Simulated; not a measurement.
This concerns the energy of the reaction as written. Reaction: 2 cell B → cell A + 1/2 O2 (gas). Negative: the products are lower in energy.

Cell A: a cell of composition Mg48O47, 3.22 g/cm³, cell B doubled along a with one oxygen vacancy at a grain boundary, with a, b and their angle held at those of MgO (rock salt, Fm-3m); spin state with PBE: run without spin, k-point mesh 4×3×1.
```xyz
95
Lattice="6.0155 0.0000 0.0000 0.0000 7.3674 0.0141 0.0000 0.0427 22.3339" Properties=species:S:1:pos:R:3 pbc="T T T"
Mg     0.0000     2.3460     2.2442
O      1.5035     3.5859     3.2403
Mg     1.5039     7.2936     3.2337
O      0.0000     6.0396     2.2337
Mg     1.5039     4.7464     1.6022
Mg     1.5027     2.3169     4.9393
O      0.0000     3.7171     0.5709
O      0.0000     1.1100     4.1050
Mg     0.0000     0.0855     0.6033
Mg     0.0000     4.7885     4.1195
O      1.5041     1.1124     1.5865
O      1.5030     6.0140     4.9339
Mg     0.0000     2.2962     7.5555
O      1.5151     3.5461     8.5185
Mg     1.5001     7.2286     8.5553
O      0.0000     5.9985     7.5653
Mg     1.5031     4.7943     6.6795
Mg     1.5352     2.1323    10.1469
O      0.0000     3.5727     5.8509
O      0.0000     1.1205     9.2141
Mg     0.0000     7.2687     5.8529
Mg     0.0000     4.8073     9.2152
O      1.5006     1.1055     6.6679
O      1.5117     5.8511    10.2310
Mg     0.0000     3.6599    13.5326
O      1.5034     2.3592    14.4224
Mg     1.5146     6.0256    14.4234
O      0.0000     7.2826    13.4467
Mg     1.5287     1.1623    12.7832
Mg     1.5110     3.6242    16.1518
O      0.0000     4.8294    15.3145
Mg     0.0000     5.8297    11.7497
Mg     0.0000     1.1498    15.2970
O      1.5028     4.8395    12.7948
O      1.5036     7.2934    16.1354
Mg     0.0000     3.6397    18.7641
O      1.5039     2.3853    19.7489
Mg     1.5037     6.0600    19.7472
O      0.0000     7.3012    18.7488
Mg     1.5022     1.1370    17.8654
Mg     1.5036     3.8038    21.3882
O      0.0000     2.3652    17.0475
O      0.0000     4.8244    20.3911
Mg     0.0000     6.0361    17.0460
Mg     0.0000     1.0894    20.3817
O      1.5035     4.8255    17.8732
O      1.5038     7.4317    21.4228
Mg     3.0077     2.3462     2.2444
O      4.5120     3.5859     3.2403
Mg     4.5116     7.2936     3.2337
O      3.0077     6.0395     2.2344
Mg     4.5116     4.7464     1.6022
Mg     4.5127     2.3169     4.9393
O      3.0077     3.7176     0.5711
O      3.0077     1.1092     4.1065
Mg     3.0077     0.0857     0.6031
Mg     3.0077     4.7879     4.1195
O      4.5114     1.1124     1.5865
O      4.5125     6.0140     4.9339
Mg     3.0077     2.2943     7.5401
O      4.5004     3.5461     8.5185
Mg     4.5154     7.2286     8.5553
O      3.0077     6.0041     7.5497
Mg     4.5123     4.7943     6.6795
Mg     4.4803     2.1323    10.1469
O      3.0077     3.5714     5.8454
O      3.0077     1.1057     9.1770
Mg     3.0077     7.2682     5.8519
Mg     3.0077     4.8378     9.1882
O      4.5149     1.1055     6.6679
O      4.5037     5.8511    10.2310
Mg     3.0077     3.5941    13.4204
O      4.5121     2.3592    14.4224
Mg     4.5008     6.0256    14.4234
O      3.0077     7.2629    13.4542
Mg     4.4867     1.1623    12.7832
Mg     4.5045     3.6242    16.1518
O      3.0077     2.2076    11.7254
O      3.0077     4.8293    15.3171
Mg     3.0077     5.8244    11.7518
Mg     3.0077     1.1515    15.3120
O      4.5127     4.8395    12.7948
O      4.5118     7.2934    16.1354
Mg     3.0077     3.6390    18.7671
O      4.5116     2.3853    19.7489
Mg     4.5117     6.0600    19.7472
O      3.0077     7.3009    18.7485
Mg     4.5133     1.1370    17.8654
Mg     4.5118     3.8038    21.3882
O      3.0077     2.3638    17.0508
O      3.0077     4.8247    20.3916
Mg     3.0077     6.0346    17.0484
Mg     3.0077     1.0890    20.3811
O      4.5120     4.8255    17.8732
O      4.5116     7.4317    21.4228
```

Cell B: a cell of composition Mg24O24, 3.26 g/cm³, two rock-salt grains in twin orientation joined by two grain boundaries, with a, b and their angle held at those of MgO (rock salt, Fm-3m); spin state with PBE: run without spin, k-point mesh 7×3×1.
```xyz
48
Lattice="3.0077 0.0000 0.0000 0.0000 7.3674 0.0000 0.0000 0.0000 22.2644" Properties=species:S:1:pos:R:3 pbc="T T T"
Mg     0.0000     2.3362     2.2364
O      1.5039     3.5787     3.2346
Mg     1.5039     7.2844     3.2136
O      0.0000     6.0307     2.2203
Mg     1.5039     4.7350     1.5898
Mg     1.5039     2.3101     4.9346
O      0.0000     3.7087     0.5614
O      0.0000     1.1039     4.1030
Mg     0.0000     0.0784     0.5949
Mg     0.0000     4.7820     4.1055
O      1.5039     1.1027     1.5849
O      1.5039     6.0088     4.9180
Mg     0.0000     2.2930     7.5529
O      1.5039     3.5467     8.5462
Mg     1.5039     7.2412     8.5301
O      0.0000     5.9986     7.5319
Mg     1.5039     4.7954     6.6611
Mg     1.5039     2.1317    10.1716
O      0.0000     3.5685     5.8486
O      0.0000     1.1074     9.1817
Mg     0.0000     7.2672     5.8319
Mg     0.0000     4.8424     9.1768
O      1.5039     1.1060     6.6636
O      1.5039     5.8688    10.2050
Mg     0.0000     3.5577    13.3686
O      1.5039     2.3152    14.3668
Mg     1.5039     5.9770    14.3458
O      0.0000     7.2307    13.3525
Mg     1.5039     1.1589    12.7220
Mg     1.5039     3.5838    16.0668
O      0.0000     2.1853    11.6936
O      0.0000     4.7900    15.2352
Mg     0.0000     5.8155    11.7271
Mg     0.0000     1.1119    15.2377
O      1.5039     4.7913    12.7171
O      1.5039     7.2525    16.0502
Mg     0.0000     3.6009    18.6851
O      1.5039     2.3472    19.6784
Mg     1.5039     6.0202    19.6623
O      0.0000     7.2627    18.6641
Mg     1.5039     1.0986    17.7933
Mg     1.5039     3.7622    21.3038
O      0.0000     2.3254    16.9808
O      0.0000     4.7866    20.3139
Mg     0.0000     5.9941    16.9641
Mg     0.0000     1.0515    20.3090
O      1.5039     4.7879    17.7958
O      1.5039     7.3925    21.3372
```

Reference: an isolated O2 molecule (triplet) in a box of 11 × 11 × 13 Å.

Plane-wave PAW calculations with the program, its default PAW set, cutoff 420 eV, 500 eV for r2SCAN. The structures are at rest with PBE, within the held lattices; other levels are single points on them. HSE06 runs on coarser k-point meshes, mended by the PBE difference between the two meshes. Neutral cells; Fermi-Dirac smearing of at most 0.05 eV in the solids, energies taken to zero width. The lattices are those relaxed with PBE or held as stated, so at other levels the solids can be strained, which adds to the spread. Larger cells are relaxed from a start prepared with the learned potential CHGNet, on a coarser mesh till forces fall under 0.03 eV/Å, which some starts already meet. A dispersion term (D3(BJ), or D4 for r2SCAN) was computed beside these levels and is taken off wherever the name lacks it. The PAW files were made for PBE and serve at the other functionals too. Space groups of crystals are read within 0.01 Å. Static lattices, no vibrational contributions. The structures are the rest points that the relaxations reached, not proven lowest. No correction for cell size. The cells' k-point meshes differ in density, so the last digit is unsettled. Cell A has symmetry Pm within 0.02 Å and got no random move, so less symmetric positions, which may lie lower, weren't tried. Cell B has symmetry Pnma within 0.02 Å and got no random move, so less symmetric positions, which may lie lower, weren't tried.

Question: What value does r2SCAN give?

Answer: 6.55 eV, for 2 cell B → cell A + 1/2 O2 (gas).

Question: How does the value move with the functional?

Answer: 
```csv
Method,value (eV),less r2SCAN
PBE,5.88,-0.67
HSE06,6.19,-0.36
```

The levels shown span 0.67 eV, from PBE (5.88) to r2SCAN (6.55).
